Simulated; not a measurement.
**GaSe: uniaxial strain ε_yy = +4.11 %**

Take GaSe in the beta-GaS type structure (space group P6_3/mmc, No. 194; a = 3.769 Å, c = 15.960 Å; layered, stacked along the Cartesian z axis) as the base. Axes: x lies along a and z along c of the hexagonal cell.

It is then changed as follows: the cell is stretched by 4.11 % along y with no lateral relaxation, atoms relaxed at fixed cell.

Level of theory: PBE-D3(BJ)/PAW, spin-orbit coupling left out. k-mesh 10×10×2 (Γ-centred); smearing 0.05 eV (Fermi–Dirac).

The volume per atom increases by 1.01 Å³, from 24.54 Å³ to 25.55 Å³ and the space group becomes Cmcm (No. 63) (base: P6_3/mmc (No. 194)). The shortest interatomic distance goes up by 0.008 Å to 2.452 Å and the energy goes up by 11 meV/atom. The pressure (mean of the normal stresses, compression positive) goes from zero to -1.52 GPa and the band gap shrinks by 0.40 eV to 0.47 eV. The gap character remains direct at Γ and the electron mass goes from 0.095 mₑ along c, 0.12 mₑ across (at Γ) to 0.12 mₑ along x, 0.11 mₑ along y, 0.065 mₑ along z (at Γ). The hole mass changes from 0.082 mₑ along c, 1.5 mₑ across (at Γ) to 1.7 mₑ along x, 1.1 mₑ along y, 0.059 mₑ along z (at Γ) and the valence-band top at Γ (three highest levels, from the VBM) becomes 0.00, -1.27, -1.39 eV (base: 0.00, -1.20, -1.20 eV). The stress (xx, yy, zz, yz, xz, xy; compression positive) comes out as (-0.78, -3.41, -0.36, 0.00, 0.00, 0.00) GPa.

Final structure:

```
GaSe
1.0
    3.76901     0.00000     0.00000
   -1.88451     3.39821     0.00000
    0.00000     0.00000    15.95971
Ga Se
4 4
Direct
  0.32947   0.65893   0.17319
  0.67053   0.34107   0.67319
  0.67053   0.34107   0.82681
  0.32947   0.65893   0.32681
  0.34075   0.68149   0.60145
  0.65925   0.31851   0.10145
  0.65925   0.31851   0.39855
  0.34075   0.68149   0.89855
```

Effective masses come from finite differences of ±0.01 Å⁻¹. No phonon test of stability was made. k-point labels follow each cell's own Brillouin zone.
